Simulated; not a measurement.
Consider SnO in the litharge type structure (space group P4/nmm, No. 129; a = 3.793 Å, c = 4.764 Å; layered, stacked along the Cartesian z axis).

The change: Pb takes the place of Sn on all its sites; the structure is relaxed again.

Levels (PAW, earlier PAW set): r2SCAN+rVV10 (500 eV, scalar-relativistic without spin-orbit coupling); HSE06 (420 eV, no SOC).

The geometry is relaxed with r2SCAN+rVV10.

| Property | Result |
|---|---|
| r2SCAN+rVV10 band gap | 1.50 eV |

Question: What does HSE06 give at this geometry for the band gap?

Answer: The band gap increases by 0.40 eV, from 1.50 eV to 1.90 eV.

Single points use the geometry relaxed with r2SCAN+rVV10. HSE06 gaps are upper bounds (no full band path). Spin-orbit coupling, missing from the scalar runs, can matter with Pb. No phonon test of stability was made. The final runs are not spin-polarised.
